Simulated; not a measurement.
**CdS/HgSe zinc blende (001) superlattice Cd6Hg6S7Se5 on HgSe, with like interfaces (CdS held in this type, which need not be the stable form)**

A (001) superlattice of 6 double layers of CdS and 6 of HgSe (both in the zinc blende type), in-plane lattice that of HgSe; the last plane of HgSe is replaced by that of CdS, so both interfaces are alike; the cell holds Cd6S7Hg6Se5 (CdS held in this type, which need not be the stable form). Offsets are the edge of HgSe less that of CdS.

Levels used, each named beside its values: PBE (plane waves to 420 eV, PAW); HSE06 (plane waves to 420 eV, PAW); HSE06 with spin-orbit coupling (plane waves to 420 eV, PAW). Geometries and values that name no level are of the first. Values not marked SOC have no spin–orbit coupling. Its k-point mesh 7×7×1, Fermi–Dirac width 0.01 eV. HSE06 ran on meshes of its own (4×4×1, 5×5×4, 5×5×3); its edges and gaps are taken over the mesh and over extra points off it, mostly where PBE has its edges.

| Item | Value |
|---|---|
| period | 34.72 Å |
| in-plane lattice vector | 4.428 Å |
| strain of bulk CdS held on this lattice, in plane and along the normal | +5.68 %, then -8.52 % |
| PBE gap of the superlattice over the mesh and listed points off it | under 0.05 eV |
| HSE06 gap of the superlattice over the mesh and listed points off it | 0.34 eV |
| HSE06+SOC gap of the superlattice over the mesh and listed points off it | 0.24 eV |
| valence offset with the HSE06 line-up | +0.74 eV |

```xyz
24
Lattice="4.4279 0.0000 0.0000 0.0000 4.4279 0.0000 0.0000 0.0000 34.7181" Properties=species:S:1:pos:R:3 pbc="T T T"
Cd     0.0000     0.0000     1.5154
S      2.2139     0.0000     2.8685
Cd     2.2139     2.2139     4.2266
S      0.0000     2.2139     5.5818
Cd     0.0000     0.0000     6.9384
S      2.2139     0.0000     8.2942
Cd     2.2139     2.2139     9.6499
S      0.0000     2.2139    11.0066
Cd     0.0000     0.0000    12.3618
S      2.2139     0.0000    13.7199
Cd     2.2139     2.2139    15.0730
S      0.0000     2.2139    16.4335
Hg     0.0000     0.0000    17.8371
Se     2.2139     0.0000    19.4027
Hg     2.2139     2.2139    20.9579
Se     0.0000     2.2139    22.5268
Hg     0.0000     0.0000    24.0883
Se     2.2139     0.0000    25.6532
Hg     2.2139     2.2139    27.2182
Se     0.0000     2.2139    28.7796
Hg     0.0000     0.0000    30.3486
Se     2.2139     0.0000    31.9038
Hg     2.2139     2.2139    33.4694
S      0.0000     2.2139     0.1549
```
